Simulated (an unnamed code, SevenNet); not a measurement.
**How the lattice constant a of WTe2 (P6₃/mmc, No. 194, 6 atoms in the cell; start mp-1019322; a measured phase of this formula has another space group) moves with the method**

No measured value is used here.

```tsv
level (code)	value (Å)
SevenNet-0	3.559
SevenNet-l3i5	3.561
LDA (unnamed code)	[?]
PBE (unnamed code)	3.559
PBEsol (unnamed code)	[?]
PBE-D3(BJ) (unnamed code)	3.500
PBE-D4 (unnamed code)	3.500
```

What belongs in the gaps?


- LDA (unnamed code), value (Å): 3.476
- PBEsol (unnamed code), value (Å): 3.497

Density-functional levels without +SOC have no spin–orbit coupling. SevenNet-0, SevenNet-l3i5, LDA, PBE, PBEsol, PBE-D3(BJ), PBE-D4: the relaxation could not lower the start's symmetry, so the cell can be a saddle point above a distorted one. PBE-D3(BJ), PBE-D4: a distance lies near a switch of the dispersion term, which can move the cell. The unnamed code's density-functional and Hartree–Fock values are scalar-relativistic unless marked +SOC, with PAW data made under PBE.

Machine-learned potentials (SevenNet-0, SevenNet-l3i5) are trained on DFT data: a solid inside that data is no test of them.

A start named mp-… is a Materials Project structure, which need not be a measured phase.
